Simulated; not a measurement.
An input for (Ga,Al)2O3 alloy cell AlGa7O12 (kappa-alumina start):

Input:
```yaml
crystal:
  lattice:
    - [5.086641085, -0.00050191, 0.001982918]
    - [-0.000862345, 8.730247782, -0.001767298]
    - [0.003668876, -0.001901123, 9.367499776]
  atoms:
    - { symbol: Ga, position: [0.679265408, 0.150491717, 0.206605532] }
    - { symbol: Ga, position: [0.321593, 0.845660523, 0.704517839] }
    - { symbol: Ga, position: [0.81523995, 0.652873309, 0.708354563] }
    - { symbol: Ga, position: [0.178794867, 0.352231566, 0.207587546] }
    - { symbol: Ga, position: [0.683868449, 0.838757416, 0.025936904] }
    - { symbol: Ga, position: [0.313412948, 0.156829495, 0.512097876] }
    - { symbol: Ga, position: [0.813847015, 0.342857767, 0.517436609] }
    - { symbol: Ga, position: [0.183662242, 0.663211421, 0.020518752] }
    - { symbol: Ga, position: [0.185205537, 0.037858712, 0.002843702] }
    - { symbol: Ga, position: [0.828270661, 0.965782476, 0.497870189] }
    - { symbol: Al, position: [0.324585187, 0.524971591, 0.507401955] }
    - { symbol: Ga, position: [0.681576632, 0.458922751, -0.000334238] }
    - { symbol: Ga, position: [0.70377562, 0.142662062, 0.795005201] }
    - { symbol: Al, position: [0.313931778, 0.834699514, 0.289322319] }
    - { symbol: Ga, position: [0.818458871, 0.653660003, 0.30452817] }
    - { symbol: Ga, position: [0.200326974, 0.351995265, 0.790451067] }
    - { symbol: O, position: [0.967531814, 0.511667112, 0.141757396] }
    - { symbol: O, position: [0.025272346, 0.494195005, 0.637536758] }
    - { symbol: O, position: [0.523737236, 0.011928277, 0.640439552] }
    - { symbol: O, position: [0.468671001, 0.989391576, 0.145038695] }
    - { symbol: O, position: [0.343022498, 0.843006405, 0.906291839] }
    - { symbol: O, position: [0.658937731, 0.159508371, 0.406174371] }
    - { symbol: O, position: [0.155061553, 0.344970772, 0.406261926] }
    - { symbol: O, position: [0.83721225, 0.658606952, 0.910143322] }
    - { symbol: O, position: [0.020970425, 0.819557489, 0.146757718] }
    - { symbol: O, position: [0.974826563, 0.176185571, 0.632301915] }
    - { symbol: O, position: [0.459831442, 0.338114343, 0.62465081] }
    - { symbol: O, position: [0.497968439, 0.692233571, 0.148223424] }
    - { symbol: O, position: [0.473879465, 0.663325753, 0.643103608] }
    - { symbol: O, position: [0.520225262, 0.330890766, 0.145104413] }
    - { symbol: O, position: [0.020306249, 0.172426348, 0.144278443] }
    - { symbol: O, position: [0.974414277, 0.834043172, 0.648600603] }
    - { symbol: O, position: [0.360756876, 0.173960901, 0.876083696] }
    - { symbol: O, position: [0.642077586, 0.829986554, 0.380146834] }
    - { symbol: O, position: [0.164648074, 0.666370657, 0.386250301] }
    - { symbol: O, position: [0.85715425, 0.326578901, 0.873475587] }
    - { symbol: O, position: [0.642696436, 0.499875093, 0.412397433] }
    - { symbol: O, position: [0.349976481, 0.502983636, 0.914803227] }
    - { symbol: O, position: [0.852041718, -0.004035164, 0.918377311] }
    - { symbol: O, position: [0.162964952, 0.990762362, 0.406056817] }
basis:
  ecutwfc: 420
  ecutrho_ratio: 4
  xc_grid: 2
kpoints:
  mp_grid: { grid: [5, 3, 3] }
  band_path: { path: [VBM, CBM], npoints: 4 }
hamiltonian:
  xc: pbe
  dispersion: none
  pseudopotentials: { kind: paw }
scf:
  n_extra_bands: 23
  occupations: { method: fermi_dirac, width: 0.01 }
output:
  forces: true
  stress: true
  eigenstates:
    kpoints:
      - [0.0, 0.0, 0.0]
      - [-0.5, 0.0, 0.0]
      - [0.0, -0.5, 0.0]
      - [0.0, 0.0, -0.5]
    e_range: [-4.0, 6.0]
    localisation: true
relax:
  f_tol: 0.03
  max_steps: 90
  cell: { stress_tol: 0.15 }
```

Level of theory: PBE (plane waves to 420 eV, PAW). No spin–orbit coupling. Its k-point mesh 5×3×3, Fermi–Dirac width 0.01 eV.

### Question
Write the closing report of this run, without the band table and long remarks, to eight decimals at most.

### Answer
```
SCF converged after 6 iterations
Free energy (F): -67674.273996 eV
Harris-Foulkes:  -67674.273996 eV  (|F-HF|=1.89e-10)
Internal energy: -67674.273996 eV  (E = F + TS)
E sigma→0 (E₀):  -67674.273996 eV
Fermi energy:    9.134739 eV
--- Per-component energies (eV) ---
  E_band       = -370.592897
  E_kinetic    = 5889.897295
  E_local      = -33857.950019  (includes V_loc(G=0)·N_el)
  E_nonlocal   = 7234.189298
  E_hartree    = 15160.964188
  E_xc         = -2793.669515
  E_vxc        = -3105.522545  (∫ρ·V_xc dr)
  E_paw        = -32710.123046  (= ΣΔE_a)
  E_vpaw       = -6853.194303  (= ΣTr[D̂ρ^β])
  E_aug_tail   = 0.057540  (compensation charges beyond the density's cutoff)
  E_ewald      = -26597.639739
  E_smearing   = 0.000000  (= −TS)
  E_closure    = 0.000000  (closes the sum)
  Σ components = -67674.273996   (vs F -67674.273996, Δ=0.00e0)
--- Forces (eV/Å), atoms counted from 1 ---
  atom   1  Ga    -0.00349892    -0.00182758     0.00550733
  atom   2  Ga    -0.00311452     0.00071038     0.00574444
  atom   3  Ga     0.00986908    -0.00379689     0.00488043
  atom   4  Ga    -0.00333093     0.00287283     0.00498204
  atom   5  Ga    -0.00132877    -0.00212291     0.00455391
  atom   6  Ga    -0.00374844     0.00540224    -0.01000858
  atom   7  Ga     0.00282768    -0.00273004     0.00772230
  atom   8  Ga     0.00376062     0.00061560     0.00802800
  atom   9  Ga     0.00009916    -0.00158118     0.00811260
  atom  10  Ga     0.00259853    -0.00344225    -0.01283300
  atom  11  Al    -0.00867893     0.00180416     0.00269649
  atom  12  Ga    -0.00123092     0.00086072     0.00433686
  atom  13  Ga     0.00719060    -0.00406744     0.00117239
  atom  14  Al    -0.00907338    -0.00427463     0.00043361
  atom  15  Ga     0.00434443     0.00296858     0.00573185
  atom  16  Ga     0.00595042     0.00882215    -0.01340249
  atom  17  O      0.00010408    -0.00393714    -0.00277397
  atom  18  O     -0.00441944     0.00330926     0.00471321
  atom  19  O     -0.00371543    -0.00134621    -0.00035063
  atom  20  O      0.00127072     0.00156769    -0.00446713
  atom  21  O     -0.00101399     0.00362045    -0.00671344
  atom  22  O     -0.00143618    -0.00024023    -0.00400497
  atom  23  O     -0.00007859     0.00566285    -0.00772548
  atom  24  O     -0.00135351    -0.00148598    -0.00851211
  atom  25  O      0.00195917     0.00595571    -0.00261947
  atom  26  O     -0.00193330    -0.00474818     0.00926477
  atom  27  O      0.00339697    -0.00752107     0.01364857
  atom  28  O     -0.00483060     0.00213738     0.00154761
  atom  29  O     -0.00451441     0.00565976    -0.00049861
  atom  30  O      0.00237261    -0.00403893    -0.00573103
  atom  31  O      0.00239866    -0.00228991    -0.00431197
  atom  32  O      0.00004462     0.00075635    -0.00169006
  atom  33  O     -0.00255760     0.00288512     0.00393322
  atom  34  O      0.00554298     0.00138656     0.00643618
  atom  35  O     -0.00216409    -0.00408590     0.00126851
  atom  36  O      0.00189396    -0.00128626    -0.00287527
  atom  37  O      0.00594305    -0.00411446    -0.00705693
  atom  38  O     -0.00232090    -0.00232612    -0.00544257
  atom  39  O     -0.00203453     0.00568390    -0.00736168
  atom  40  O      0.00480901    -0.00141591     0.00366949
  max |Σ_I F_I| component: 4.42e-6 eV/Å
--- Stress (GPa, compression-positive) ---
       -0.008992      -0.019921       0.040231
       -0.019920       0.032423      -0.021242
        0.040234      -0.021239       0.004973
  P = ⅓ Tr σ = 0.0095 GPa (0.095 kbar)
--- Relaxed structure (5 steps of the walk, 5 accepted, 1 SCFs on fresh bases) ---
  F+E_penalty+E_count = -67674.27399582 eV   max|allowed force component| = 1.365e-2 eV/Å   (the final SCF, on the basis selected at the relaxed cell)
  cell:  # Å, volume = 416.9461 Å³
    - [5.09222285, -0.00399744, 0.01712262]
    - [-0.00686105, 8.75097058, -0.01426404]
    - [0.03155820, -0.01531651, 9.35669805]
  atoms:
    - { symbol: Ga, position: [0.67484459, 0.15173939, 0.20561253] }
    - { symbol: Ga, position: [0.32124916, 0.84565620, 0.70437746] }
    - { symbol: Ga, position: [0.81723153, 0.65195605, 0.70609987] }
    - { symbol: Ga, position: [0.17589916, 0.35117966, 0.20659271] }
    - { symbol: Ga, position: [0.68585145, 0.83757137, 0.02304200] }
    - { symbol: Ga, position: [0.31322294, 0.15861148, 0.51292298] }
    - { symbol: Ga, position: [0.81309581, 0.34138882, 0.51566363] }
    - { symbol: Ga, position: [0.18510473, 0.66361992, 0.01919207] }
    - { symbol: Ga, position: [0.18305793, 0.03493499, 0.00457015] }
    - { symbol: Ga, position: [0.82816237, 0.96787403, 0.50070268] }
    - { symbol: Al, position: [0.32433982, 0.52756333, 0.50573880] }
    - { symbol: Ga, position: [0.68153094, 0.46247025, 0.00136623] }
    - { symbol: Ga, position: [0.69795972, 0.14382920, 0.79512744] }
    - { symbol: Al, position: [0.31807367, 0.83806085, 0.29259836] }
    - { symbol: Ga, position: [0.81964198, 0.65368992, 0.30263680] }
    - { symbol: Ga, position: [0.19805156, 0.35176082, 0.79249580] }
    - { symbol: O, position: [0.96885709, 0.51249222, 0.14225468] }
    - { symbol: O, position: [0.02656210, 0.49206672, 0.63801388] }
    - { symbol: O, position: [0.52197018, 0.01242309, 0.64129301] }
    - { symbol: O, position: [0.46902826, 0.98801567, 0.14590735] }
    - { symbol: O, position: [0.34485834, 0.84216485, 0.90623688] }
    - { symbol: O, position: [0.65737567, 0.16046999, 0.40529744] }
    - { symbol: O, position: [0.15789177, 0.34614782, 0.40617971] }
    - { symbol: O, position: [0.84056994, 0.65728638, 0.90840531] }
    - { symbol: O, position: [0.02362095, 0.82035657, 0.14415144] }
    - { symbol: O, position: [0.97015535, 0.17341434, 0.63018681] }
    - { symbol: O, position: [0.46136679, 0.33373253, 0.62734242] }
    - { symbol: O, position: [0.50712511, 0.68838418, 0.14570466] }
    - { symbol: O, position: [0.47456029, 0.66270105, 0.64394510] }
    - { symbol: O, position: [0.51842427, 0.33275564, 0.14550840] }
    - { symbol: O, position: [0.01801427, 0.17036507, 0.14577496] }
    - { symbol: O, position: [0.97499191, 0.83450011, 0.64943594] }
    - { symbol: O, position: [0.35381080, 0.17295770, 0.87765702] }
    - { symbol: O, position: [0.64574472, 0.83072215, 0.38029769] }
    - { symbol: O, position: [0.16641075, 0.66817369, 0.38493073] }
    - { symbol: O, position: [0.85217165, 0.32665018, 0.87413767] }
    - { symbol: O, position: [0.64475890, 0.50144770, 0.41389494] }
    - { symbol: O, position: [0.35012951, 0.50267846, 0.91473891] }
    - { symbol: O, position: [0.85111147, -0.00360158, 0.91695958] }
    - { symbol: O, position: [0.16317264, 0.99178921, 0.40740595] }
```

Cost: roughly 40 core-minutes.
